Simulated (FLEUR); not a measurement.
**Several settings converged on NiAl (P4mm, 2 atoms in the cell)**

```
NiAl
1.0
    2.88133     0.00000     0.00000
    0.00000     2.88133     0.00000
    0.00000     0.00000     2.88133
Al Ni
1 1
Direct
  0.50000   0.50000   0.51735
  0.00000   0.00000   0.00000
```

Base method: LDA (Vosko-Wilk-Nusair), all-electron FLAPW (FLEUR), scalar-relativistic valence run with FLEUR.

Base settings: Kmax = 4 1/bohr; GmaxXC = 12 1/bohr; xcFunctional = vwn; jspins = 1; l_soc = F; mode = hist; fermiSmearingEnergy = 0.00367493 Htr; mesh (inpgen div1-3) = 5 5 5; inpgen gamma flag = false; Gmax = 12 1/bohr.

Core times come from one kind of shared machine, to one figure; runs under 30 s give none.

**Shifted k-point meshes**

Only quantities that move along the ladder and can be compared are tabulated.

| kpt_div | free energy less the last step's (meV/atom) | core time / last (rough) |
|---|---|---|
| 2 2 2 | 855.09 | – |
| 6 6 6 | -3.74 | – |
| 10 10 10 | 2.90 | 0.07 |
| 16 16 16 | 0.12 | 0.3 |
| 20 20 20 | -0.03 | 0.5 |
| 22 22 22 | 0.00 | 1 |

Coarsest kpt_div that holds the free energy within 5 meV/atom of the last step, with all finer ones: 6 6 6; the step before is off by 860 meV/atom.

**The k-point mesh at a smearing width of 0.05 eV**

In this ladder: fermiSmearingEnergy = 0.00183747 Htr. Moved along: kpt_gamma.

The second cell is the first with its lattice scaled by 0.98.

Only quantities that move along the ladder and can be compared are tabulated.

| kpt_div | free energy less the last step's (meV/atom) | energy of the compressed cell less the first (meV/atom) | core time / last (rough) |
|---|---|---|---|
| 6 6 6 | 12.90 | -12.75 | 0.2 |
| 9 9 9 | 1.39 | -14.41 | – |
| 12 12 12 | 0.11 | -13.73 | 0.7 |
| 15 15 15 | 0.00 | -13.85 | 1 |

Coarsest kpt_div that holds the energy of the compressed cell less the first within 1 meV/atom of the last step, with all finer ones: 9 9 9; the step before is off by 1.1 meV/atom.

Coarsest kpt_div that holds the free energy within 0.5 meV/atom of the last step, with all finer ones: 12 12 12; the step before is off by 1.4 meV/atom.

The energy difference between the two cells stays within 1 meV/atom of the last step's from 9 9 9 on, the total only from 12 12 12 on: much of the error is common to both cells and cancels.

**The mesh under tetrahedron occupations**

In this ladder: mode = tetra; fermiSmearingEnergy = 0.0001 Htr; kpt_gamma = true.

Only quantities that move along the ladder and can be compared are tabulated.

| kpt_div | free energy less the last step's (meV/atom) | core time / last (rough) |
|---|---|---|
| 5 5 5 | 69.86 | – |
| 7 7 7 | 49.82 | 0.09 |
| 11 11 11 | 19.15 | 0.2 |
| 17 17 17 | 4.16 | 0.6 |
| 21 21 21 | 0.00 | 1 |

Coarsest kpt_div that holds the free energy within 5 meV/atom: not settled: the last two steps still differ by 4.2 meV/atom, over half the tolerance, so the ladder does not show it.

On the base run: the starting cell has typed, rounded lattice constants, without a prior relaxation at this level. Its lattice was rescaled by up to half a per cent. One atom was moved a little off its site on purpose. Spin polarisation is off. Values depend on the basis (sphere radii, cutoffs, local orbitals), which need not be converged.

Left out of this page: 1 run of the series failed or unconverged.
